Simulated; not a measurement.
Abridged output:

```
Pseudopotential: Se, paw, valence charge 16
Pseudopotential: Ga, paw, valence charge 13
Crystal: 8 atoms, lattice volume = 194.899 Å³
Basis set: ecut = 420 eV, 3821 PW (Γ), exchange–correlation on 54×54×216 points (8 copies of the dense FFT grid, shifted against one another)
Bands: 66, of which v1, the nominal top of the filled ones, is band 58 counted from 1 (57 counted from 0)
Symmetry: 24 space group operations
k-points: 28 of 200
Functional: x = pbe(κ = 0.804, μ = 0.2195149727645171), c = pbe(β = 0.06672455060314922)
SCF iter   1: F=—  HF=-37015.361536 eV  |F-HF|=—  |Δ(HF+E_count)|=         —  Δρ=1.55e-3  dr2=4.60e-3  ethr=1.77e-3  ⟨swp⟩=6.0  Hψ=6366  notcnv=0
SCF iter   2: F=—  HF=-37015.358257 eV  |F-HF|=—  |Δ(HF+E_count)|=   3.28e-3  Δρ=8.39e-4  dr2=9.31e-4  ethr=3.97e-6  ⟨swp⟩=2.0  Hψ=3623  notcnv=0
SCF 1 converged in 9 iterations: F = -37015.358538 eV  dr2 = 4.00e-10
SCF converged after 9 iterations
Free energy (F): -37015.358538 eV
Internal energy: -37015.358531 eV  (E = F + TS)
E sigma→0 (E₀):  -37015.358534 eV
Entropy (-TS):   -0.000007 eV (-0.001 meV/atom)
Fermi energy:    7.928608 eV
  E_disp       = -2.348176  (pairwise vdW)
--- Forces (eV/Å), atoms counted from 1 ---
  atom   1  Se     0.00000000    -0.00000000    -0.00058172
  atom   2  Ga     0.00000000     0.00000000    -0.00133266
  atom   3  Ga     0.00000000     0.00000000     0.00133266
  atom   4  Se     0.00000000    -0.00000000     0.00058172
  atom   5  Se    -0.00000000     0.00000000    -0.00058172
  atom   6  Ga     0.00000000    -0.00000000    -0.00133266
  atom   7  Ga     0.00000000    -0.00000000     0.00133266
  atom   8  Se    -0.00000000     0.00000000     0.00058172
--- Stress (GPa, compression-positive) ---
       -0.000230       0.000000       0.000000
        0.000000      -0.000230      -0.000000
       -0.000000      -0.000000       0.003510
  P = ⅓ Tr σ = 0.0010 GPa (0.010 kbar)
```

Q: What was computed, and what are the main results?

A: GaSe in a constructed two-layer stacking (space group P6_3/mmc, No. 194, with the Ga atoms of both layers in one column; not the known β polytype of the same space group), 8 atoms in the cell, with Kohn–Sham DFT with the PBE-D3(BJ) functional, run with PAW and 420 eV plane waves, no spin-orbit coupling. The last SCF converged to F = -37015.358538 eV, or -4626.9198 eV per atom, at a pressure of 0.00 GPa. The total energy compares only with runs of the same code, potentials and settings.

No symmetry-breaking start was tried, so stability is untested.
